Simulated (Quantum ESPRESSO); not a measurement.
## Worked example: self-consistent single point of a (100) slab of LiI (cut from a parent of space group no. 225; 4 atoms in the cell) in Quantum ESPRESSO

Computed with PBE, PseudoDojo standard norm-conserving (PBE) pseudopotentials (plane waves; Quantum ESPRESSO 7.5).

This input was run:

```fortran
&control
 calculation = 'scf'
 prefix = 'LiI'
 outdir = './tmp'
 pseudo_dir = './'
 tprnfor = .true.
 tstress = .true.
/
&system
 ibrav = 0
 nat = 4
 ntyp = 2
 ecutwfc = 75
 occupations = 'smearing'
 smearing = 'fd'
 degauss = 0.0036749
/
&electrons
 conv_thr = 1.0d-8
 mixing_beta = 0.2
 mixing_mode = 'local-TF'
/
ATOMIC_SPECIES
I    126.9045  I.upf
Li     6.9400  Li.upf
CELL_PARAMETERS angstrom
   4.2780670000     0.0000000000     0.0000000000
  -4.2780670000     4.2780670000     0.0000000000
   0.0000000000     0.0000000000    17.0250130000
ATOMIC_POSITIONS angstrom
I     0.0000000000    0.0000000000    7.0000043451
I    -2.1390335000    2.1390335000   10.0250086549
Li    0.0000000000    0.0000000000   10.0250086549
Li   -2.1390335000    2.1390335000    7.0000043451
K_POINTS automatic
4 4 1  0 0 0
```

Output, abridged:

```
     Message from routine setup:
     using ibrav=0 with symmetry is DISCOURAGED, use correct ibrav instead
     G-vector sticks info
     --------------------
     sticks:   dense  smooth     PW     G-vecs:    dense   smooth      PW
     Sum        1565    1565    437               184661   184661   27723

     bravais-lattice index     =            0
     lattice parameter (alat)  =       8.0844  a.u.
     unit-cell volume          =    2102.7092 (a.u.)^3
     number of atoms/cell      =            4
     number of atomic types    =            2
     number of electrons       =        20.00
     number of Kohn-Sham states=           14
     kinetic-energy cutoff     =      75.0000  Ry
     charge density cutoff     =     300.0000  Ry
     scf convergence threshold =      1.0E-08
     mixing beta               =       0.2000
     number of iterations used =            8  local-TF  mixing
     Exchange-correlation= PBE
                           (   1   4   3   4   0   0   0)

     crystal axes: (cart. coord. in units of alat)
               a(1) = (   1.000000   0.000000   0.000000 )
               a(2) = (  -1.000000   1.000000   0.000000 )
               a(3) = (   0.000000   0.000000   3.979604 )

     reciprocal axes: (cart. coord. in units 2 pi/alat)
               b(1) = (  1.000000  1.000000 -0.000000 )
               b(2) = (  0.000000  1.000000  0.000000 )
               b(3) = (  0.000000 -0.000000  0.251281 )

     ./I.upf
     Pseudo is Norm-conserving + core correction, Zval =  7.0
     Using radial grid of 1188 points,  8 beta functions with:

     ./Li.upf
     Pseudo is Norm-conserving, Zval =  3.0
     Using radial grid of 1944 points,  4 beta functions with:

     atomic species   valence    mass     pseudopotential
     I                 7.00   126.90450     I ( 1.00)
     Li                3.00     6.94000     Li( 1.00)

     16 Sym. Ops., with inversion, found ( 8 have fractional translation)

   Cartesian axes

     site n.     atom                  positions (alat units)
         1        I      tau(   1) = (   0.0000000   0.0000000   1.6362540  )
         2        I      tau(   2) = (  -0.5000000   0.5000000   2.3433501  )
         3        Li     tau(   3) = (   0.0000000   0.0000000   2.3433501  )
         4        Li     tau(   4) = (  -0.5000000   0.5000000   1.6362540  )

     number of k points=     6  Fermi-Dirac smearing, width (Ry)=  0.0037
                       cart. coord. in units 2pi/alat
        k(    1) = (   0.0000000   0.0000000   0.0000000), wk =   0.1250000
        k(    2) = (   0.0000000   0.2500000   0.0000000), wk =   0.5000000
        k(    3) = (   0.0000000  -0.5000000   0.0000000), wk =   0.2500000
        k(    4) = (   0.2500000   0.2500000   0.0000000), wk =   0.5000000
        k(    5) = (   0.2500000   0.5000000   0.0000000), wk =   0.5000000
        k(    6) = (  -0.5000000  -0.5000000   0.0000000), wk =   0.1250000

     Dense  grid:   184661 G-vectors     FFT dimensions: (  45,  64, 180)

     Initial potential from superposition of free atoms

     starting charge      19.9907, renormalised to      20.0000

     negative rho (up, down):  7.102E-06 0.000E+00

     Self-consistent Calculation

     iteration #  1     ecut=    75.00 Ry     beta= 0.20
     Davidson diagonalization with overlap
     ethr =  1.00E-02,  avg # of iterations =  5.2

     Threshold (ethr) on eigenvalues was too large:
     Diagonalizing with lowered threshold

     Davidson diagonalization with overlap
     ethr =  2.50E-04,  avg # of iterations =  4.2

     total energy              =     -80.91273865 Ry
     estimated scf accuracy    <       0.05109768 Ry

     iteration #  2     ecut=    75.00 Ry     beta= 0.20
     Davidson diagonalization with overlap
     ethr =  2.55E-04,  avg # of iterations =  1.0

     negative rho (up, down):  9.891E-06 0.000E+00

     total energy              =     -80.89837210 Ry
     estimated scf accuracy    <       0.04177014 Ry

     iteration #  3     ecut=    75.00 Ry     beta= 0.20
     Davidson diagonalization with overlap
     ethr =  2.09E-04,  avg # of iterations =  4.3

     negative rho (up, down):  2.835E-06 0.000E+00

     total energy              =     -80.90373201 Ry
     estimated scf accuracy    <       0.00463479 Ry

   [... 9 blocks of this kind left out ...]

     iteration # 13     ecut=    75.00 Ry     beta= 0.20
     Davidson diagonalization with overlap
     ethr =  8.84E-10,  avg # of iterations =  4.0

     negative rho (up, down):  1.211E-05 0.000E+00

     total energy              =     -80.90363986 Ry
     estimated scf accuracy    <       0.00000004 Ry

     iteration # 14     ecut=    75.00 Ry     beta= 0.20
     Davidson diagonalization with overlap
     ethr =  1.79E-10,  avg # of iterations =  3.2

     End of self-consistent calculation

          k = 0.0000 0.0000 0.0000 ( 22969 PWs)   bands (ev):

   -48.3555 -48.3553 -14.0451 -13.6924  -4.6935  -3.5764  -3.5764  -3.3151
    -2.9936  -2.9936   1.1302   1.9412   2.4079   2.7639

          k = 0.0000 0.2500 0.0000 ( 23050 PWs)   bands (ev):

   -48.3554 -48.3553 -13.9154 -13.6561  -4.6416  -4.5867  -3.7706  -3.3416
    -3.1032  -2.8937   1.9208   1.9709   2.7902   3.1464

   [... 4 blocks of this kind left out ...]

     the Fermi energy is    -0.1011 ev

!    total energy              =     -80.90364001 Ry
     estimated scf accuracy    <          6.9E-09 Ry
     smearing contrib. (-TS)   =      -0.00000000 Ry
     internal energy E=F+TS    =     -80.90364001 Ry

     The total energy is F=E-TS. E is the sum of the following terms:
     one-electron contribution =    -202.27465547 Ry
     hartree contribution      =     101.01301291 Ry
     xc contribution           =     -22.65770398 Ry
     ewald contribution        =      43.01570652 Ry

     convergence has been achieved in  14 iterations

     Forces acting on atoms (cartesian axes, Ry/au):

     atom    1 type  1   force =     0.00000000    0.00000000   -0.00664384
     atom    2 type  1   force =     0.00000000    0.00000000    0.00664384
     atom    3 type  2   force =     0.00000000    0.00000000   -0.01150507
     atom    4 type  2   force =     0.00000000    0.00000000    0.01150507

     Total force =     0.018789     Total SCF correction =     0.000019

          total   stress  (Ry/bohr**3)                   (kbar)     P=       -4.72
  -0.00004143   0.00000000   0.00000000           -6.09        0.00        0.00
   0.00000000  -0.00004143   0.00000000            0.00       -6.09        0.00
   0.00000000   0.00000000  -0.00001338            0.00        0.00       -1.97

   JOB DONE.
```

The run converged in 14 iterations.

The starting cell has typed, rounded lattice constants, without a prior relaxation at this level. The slab is cut from that crystal, and its faces are unrelaxed. Its lattice was rescaled by up to half a per cent. Spin polarisation is off, which suits this closed-shell ionic slab with a gap. The slab is only two atomic layers thick, so both layers are surface and its levels aren't those of the bulk crystal.

Cost on one core of a shared machine: roughly 4 min.
